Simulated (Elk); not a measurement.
# How far to go with the basis cutoff: Hf (P-3m1, 2 atoms in the cell)

```
Hf
1.0
    1.60298    -2.77643     0.00000
    1.60298     2.77643     0.00000
    0.00000     0.00000     5.07525
Hf
2
Cartesian
  1.60298   0.92548   1.31881
  1.60298  -0.92548   3.80644
```

Method: PBE, all-electron FP-LAPW, Elk's shipped species files, APW+lo basis with extra local orbitals run with Elk 10.2.4.

Base settings: xctype = 20; rgkmax = 7.5; stype = 3; swidth = 0.00367493 Ha; ngridk = 4 4 3; tforce = true; gmaxvr = 18 1/bohr; lmaxapw = 10; lmaxo = 8; nxlo = 2.

The second cell is the first with its lattice scaled by 0.98.

The mesh stays at the base's, so the ladder's end is converged at best in this setting alone.

Only quantities that move along the ladder and can be compared are tabulated.

The starting cell has typed, rounded lattice constants, without a prior relaxation at this level. Its lattice was rescaled by up to half a per cent. One atom was moved a little off its site on purpose. Values depend on the basis (sphere radii, cutoffs, local orbitals), which need not be converged. Without a gap this mesh is coarse (it stands for a supercell whose shortest vector is 13 Å).

| rgkmax | free energy less the last step's (meV/atom) | energy of the compressed cell less the first (meV/atom) |
|---|---|---|
| 4.44 | 3183.18 | 89.53 |
| 4.74 | 2463.44 | 77.48 |
| 5.03 | 1900.82 | -4.36 |
| 5.3 | 1502.90 | -42.18 |
| 5.56 | 1143.87 | 15.45 |
| 5.81 | 905.17 | -4.29 |
| 6.27 | 504.33 | 42.86 |
| 6.71 | 290.21 | 40.73 |
| 7.12 | 172.74 | 39.70 |
| 7.5 | 101.25 | 38.79 |
| 7.87 | 62.62 | 33.95 |
| 8.22 | 34.52 | 40.79 |
| 8.71 | 15.77 | 40.27 |
| 9.19 | 5.60 | 40.99 |
| 9.92 | 0.00 | 41.81 |

Coarsest rgkmax that holds the free energy within 5 meV/atom: not settled: the last two steps still differ by 5.6 meV/atom, over half the tolerance, so the ladder does not show it.

Coarsest rgkmax that holds the energy of the compressed cell less the first within 0.5 meV/atom: not settled: the last two steps still differ by 0.81 meV/atom, over half the tolerance, so the ladder does not show it.
